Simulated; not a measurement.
**Bi2Te3 with two functionals, Te → Sn**

Consider Bi$_{2}$Te$_{3}$ in the Bi2Te3 type structure (space group R-3m, No. 166; a = 4.3875 Å, c = 30.2896 Å (hexagonal axes)).

(Cell as relaxed with PBE-D3(BJ).)

Levels (PAW, earlier PAW set): PBE-D3(BJ) (420 eV, no spin-orbit coupling); r2SCAN+rVV10 (500 eV, no SOC).

Each level relaxes its own structure.

| base | PBE-D3(BJ) | r2SCAN+rVV10 |
|---|---|---|
| volume per atom | 33.66 Å³ | 35.01 Å³ |
| lattice parameter a | 4.387 Å | 4.396 Å |
| band gap | 0.27 eV | 0.68 eV |

Perturbation: every Te is replaced by Sn; the structure is relaxed again.

```json
[
 {"quantity": "lattice parameter a", "PBE-D3(BJ)": "4.438 Å", "r2SCAN+rVV10": "4.427 Å"},
 {"quantity": "c/a ratio", "PBE-D3(BJ)": "6.036", "r2SCAN+rVV10": "6.076"}
]
```

PBE-D3(BJ)'s lattice parameter a lies 0.011 Å above r2SCAN+rVV10's (0.3 %); PBE-D3(BJ)'s c/a ratio lies 0.040 below r2SCAN+rVV10's. Neither level is exact; r2SCAN+rVV10 is the comparison here, not a measurement.

Spin-orbit coupling, missing from the scalar runs, can matter with Bi and Te. No phonon test of stability was made. As relaxed here, Sn3Bi2 is a hypothetical phase, not in the database extracts checked. The program warned that a D3 coordination switch lies within reach, so dispersion energies are less smooth here. Bi2Te3 is truly a narrow-gap semiconductor, and spin-orbit coupling inverts its band edges at Γ, so the gaps above, computed without it, should not be set against measured ones.
